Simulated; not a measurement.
ZrAl3 (I4/mmm, No. 139): properties by level of theory

```csv
level (code),equilibrium lattice constant a (Å),c axis length (Å)
PBEsol,3.986,17.174
RPBE,4.042,17.433
PBE-D3(BJ),3.969,17.090
PBEsol-D3(BJ),3.940,16.955
PBE0,3.995,17.249
```

The program's density-functional and Hartree–Fock values are scalar-relativistic unless marked +SOC, with PAW data made under PBE.

The program is a first-principles code.
